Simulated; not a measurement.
The parent structure is BeS in the zinc blende structure (space group F-43m, No. 216; a = 4.8757 Å). Axes: x, y, z lie along the cube axes.

Structures relaxed with PBE, scalar-relativistic without spin-orbit coupling, earlier PAW set.

Base:

Simulated powder pattern, Cu Kα1, λ = 1.54056 Å (kinematic, ideal powder, no thermal factors, no anomalous dispersion; the 14 strongest lines at most, above 2 %, up to 2θ = 90°):

```tsv
2θ (°)	I/Imax (%)	hkl
31.76	100	(111)
36.84	30	(200)
53.08	40	(220)
63.20	34	(311)
66.36	6.1	(222)
78.39	6.3	(400)
87.04	15	(331)
89.91	8.7	(420)
```

After one change:

Simulated powder pattern, Cu Kα1, λ = 1.54056 Å (kinematic, ideal powder, no thermal factors, no anomalous dispersion; the 14 strongest lines at most, above 2 %, up to 2θ = 90°):

| 2θ (°) | I/Imax (%) |
|---|---|
| 31.24 | 100 |
| 31.51 | 98 |
| 31.56 | 98 |
| 31.80 | 96 |
| 36.31 | 41 |
| 36.58 | 40 |
| 36.80 | 39 |
| 52.08 | 27 |
| 52.32 | 27 |
| 52.85 | 26 |
| 52.87 | 26 |
| 52.89 | 26 |
| 53.00 | 26 |
| 61.85 | 12 |

Question: Which of these changes matches the shifts?
(A) strain tensor (xx, yy, zz, yz, xz, xy) = (+1.42, +0.10, +0.70, +0.03, +0.73, +0.60) %
(B) tensor shear ε_yz = −1.84 %
(C) uniaxial strain ε_zz = −3.61 %
(D) biaxial strain +1.23 %, plane normal [110], relaxed out of plane

Answer: A, strain tensor (xx, yy, zz, yz, xz, xy) = (+1.42, +0.10, +0.70, +0.03, +0.73, +0.60) %. Its volume per atom is 14.81 Å³ against 14.49 Å³, and its space group is P1 (No. 1).

A biaxial case was relaxed in a doubled cell and then solved in the primitive one. Stability against distortions was not tested.
